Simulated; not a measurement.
# As, stacking variants

The reference is As in the A7 type structure (space group R-3m, No. 166; a = 3.783 Å, c = 10.109 Å (hexagonal axes); layered).

Each stacking is fully relaxed; shifts [u, v] are in units of the layer's in-plane vectors (at 120° in hexagonal layers), while a₁, a₂ are such vectors taken at 60°.

Computed with PBE-D3(BJ), PAW, 420 eV (no spin-orbit coupling).

Notes on the quantities. energy relative to the base: σ→0; to 0.01 eV only: unlike meshes or grids.

```csv
change,band gap,energy relative to the base,gap between layers,density
base,zero,0.00 eV/atom,–,5.96 g/cm³
"one layer a cell, next layer shifted by 2(a₁+a₂)/3, start R-3m",zero,0.00 eV/atom,2.08 Å,5.96 g/cm³
"one layer a cell, next layer shifted by (a₁+a₂)/3, start R-3m",0.37 eV,+0.14 eV/atom,3.75 Å,4.38 g/cm³
"two layers a cell, second turned by 180° and shifted by 2(a₁+a₂)/3, start P6_3/mmc",0.44 eV,+0.14 eV/atom,3.81 Å,4.33 g/cm³
"two layers a cell, second turned by 180° and shifted by [0, 0], start P6_3mc",zero,+0.05 eV/atom,2.61 Å,5.48 g/cm³
"two layers a cell, second shifted by (a₁+a₂)/3, start P-3m1",zero,+0.08 eV/atom,3.46 Å,5.10 g/cm³
"one layer a cell, next layer shifted by [0, 0], start P-3m1",zero,+0.07 eV/atom,2.78 Å,5.35 g/cm³
```

A case with no gap was solved on a k-mesh chosen for an insulator, which is coarse for it. Stability against distortions to lower symmetry was not tested. In the two-layer cell shifted by (a₁+a₂)/3, the two gaps between layers are unlike, since the step back to the next cell amounts to a shift by 2(a₁+a₂)/3; the 3.46 Å is only one of them.
